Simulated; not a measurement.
Subject: the formation energy of IrO2 (rutile, P4₂/mnm) from the elements. Reaction: Ir (fcc) + O2 (gas) → IrO2 (rutile). The sign is products less reactants. The value is per atom of the solid.

IrO2 (rutile, P4₂/mnm), 6 atoms in the cell; metallic (partly filled levels) with PBE; spin state with PBE: run without spin, k-point mesh 10×8×8 on the run's own vectors.
```
IrO2
1.0
    0.00000     0.00000     3.17987
    4.52903     0.00000     0.00000
    0.00000     4.52903     0.00000
Ir O
2 4
Direct
  0.50000   0.50000   0.50000
  0.00000   0.00000   0.00000
  0.00000   0.69158   0.69158
  0.00000   0.30842   0.30842
  0.50000   0.80842   0.19158
  0.50000   0.19158   0.80842
```

Ir (fcc, Fm-3m), 1 atom in the cell; spin state with PBE: run without spin, k-point mesh 26×26×26 on the run's own vectors. Conventional cell: a = b = c = 3.872 Å, α = β = γ = 90.00°.

An isolated O2 molecule (triplet) in a box of 11 × 11 × 13 Å.

All numbers come from an electronic-structure code, plane waves with PAW, the program's default PAW set, cutoff 420 eV, 500 eV for r2SCAN. The structures are at rest with PBE; other levels are single points on them, but for the rows marked own geometry. Neutral cells; Fermi-Dirac smearing of at most 0.10 eV in the solids, energies taken to zero width. The lattices are those relaxed with PBE, so at other levels the solids can be strained, which adds to the spread. A dispersion term (D3(BJ), or D4 for r2SCAN) was computed beside these levels and is taken off wherever the name lacks it. Nuclei at rest; no vibrational terms. The structures are the rest points that the relaxations reached, not proven lowest. The runs are scalar-relativistic, without spin-orbit coupling. No Hubbard U is applied.

Estimate the value that r2SCAN returns for this input.

-0.95 eV/atom, for Ir (fcc) + O2 (gas) → IrO2 (rutile).

What do the other levels give, and how wide is the spread?


```json
[
 {"Method": "PBE+D3(BJ)", "value (eV/atom)": "-0.80", "less r2SCAN": "0.15"},
 {"Method": "r2SCAN+D4", "value (eV/atom)": "-0.96", "less r2SCAN": "-0.01"},
 {"Method": "r2SCAN (own geometry)", "value (eV/atom)": "-0.95", "less r2SCAN": "0.00"}
]
```

The levels span 0.16 eV/atom, from r2SCAN+D4 (-0.96) to PBE+D3(BJ) (-0.80).
